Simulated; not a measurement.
Consider a 32-atom cell of (Si,Ge,Sn) started in the diamond structure, site fractions Si 0.250, Ge 0.312, Sn 0.438, short-range order -0.13 among the nearest mixed sites of the first mixed sublattice (0 is random, a negative value favours unlike neighbours), space group P1 at the end. Its start:

```yaml
crystal:
  lattice:
    - [-6.03374, 6.02553, 6.05341]
    - [6.02400, -6.03219, 6.05033]
    - [6.08598, 6.08443, -6.06007]
  atoms:
    - { symbol: Ge, position: [0.02375, 0.24822, 0.74386] }
    - { symbol: Sn, position: [0.00091, 0.48135, 0.48124] }
    - { symbol: Si, position: [0.98378, 0.73295, 0.23948] }
    - { symbol: Si, position: [0.24038, 0.01143, 0.75155] }
    - { symbol: Sn, position: [0.01570, 0.00735, 0.99637] }
    - { symbol: Ge, position: [0.21602, 0.23062, 0.46880] }
    - { symbol: Ge, position: [0.22623, 0.48368, 0.24505] }
    - { symbol: Sn, position: [0.49843, 0.75417, 0.73864] }
    - { symbol: Ge, position: [0.26378, 0.76531, 0.02611] }
    - { symbol: Sn, position: [0.49398, 0.98865, 0.48459] }
    - { symbol: Sn, position: [0.48544, 0.23707, 0.25720] }
    - { symbol: Sn, position: [0.77401, 0.52585, 0.76405] }
    - { symbol: Si, position: [0.51334, 0.51793, 0.01655] }
    - { symbol: Sn, position: [0.76424, 0.76498, 0.49655] }
    - { symbol: Si, position: [0.74242, 0.98599, 0.26004] }
    - { symbol: Ge, position: [0.76736, 0.27563, 0.02538] }
    - { symbol: Sn, position: [0.25867, 0.50527, 0.01315] }
    - { symbol: Sn, position: [0.23588, 0.76401, 0.76337] }
    - { symbol: Sn, position: [0.22486, 0.98549, 0.49033] }
    - { symbol: Sn, position: [0.49679, 0.25704, 0.99971] }
    - { symbol: Si, position: [0.24315, 0.26080, 0.25805] }
    - { symbol: Sn, position: [0.47633, 0.47206, 0.74192] }
    - { symbol: Ge, position: [0.48208, 0.71934, 0.46364] }
    - { symbol: Sn, position: [0.75978, 0.01594, 0.02858] }
    - { symbol: Si, position: [0.51181, 0.99215, 0.24344] }
    - { symbol: Sn, position: [0.77186, 0.24851, 0.75957] }
    - { symbol: Ge, position: [0.75182, 0.50057, 0.48952] }
    - { symbol: Ge, position: [0.02807, 0.77129, 0.03863] }
    - { symbol: Ge, position: [0.75387, 0.74882, 0.23586] }
    - { symbol: Si, position: [0.01321, 0.01248, 0.74785] }
    - { symbol: Ge, position: [0.97802, 0.22095, 0.48481] }
    - { symbol: Si, position: [0.00401, 0.51408, 0.24616] }
```

The mixing enthalpy is taken against the end members in the diamond type, relaxed in the same cell and mesh.

All values below come from PBE (plane waves to 420 eV, PAW). Spin–orbit coupling is left out. Its k-point mesh 3×3×3, Fermi–Dirac width 0.01 eV.

| end member | weight | volume per atom (Å³) | PBE gap (eV) |
|---|---|---|---|
| Si | 0.250 | 20.46 | 0.61 |
| Ge | 0.312 | 23.89 | 0.00 |
| Sn | 0.438 | 36.76 | 0.00 |

Question: Predict the alloy's volume, bond lengths, mixing enthalpy and gap.

Answer: 
```
Quantity                                                                                                Value
----------------------------------------------------------  -------------------------------------------------
volume per atom                                                                                      27.99 Å³
Ge–Sn bonds (within 1.22 times the sum of covalent radii)        2.677 Å on average, from 2.622 to 2.716 (21)
Si–Sn bonds (within 1.22 times the sum of covalent radii)        2.636 Å on average, from 2.601 to 2.688 (15)
Ge–Si bonds (within 1.22 times the sum of covalent radii)        2.477 Å on average, from 2.442 to 2.530 (11)
Sn–Sn bonds (within 1.22 times the sum of covalent radii)        2.824 Å on average, from 2.800 to 2.857 (10)
mixing enthalpy per site of the mixed sublattice                                                       88 meV
departure of the mean lattice parameter from Vegard's line  under 0.15 %, inside the noise of the relaxations
PBE gap over the mesh and listed points off it                                            closed or nearly so
```
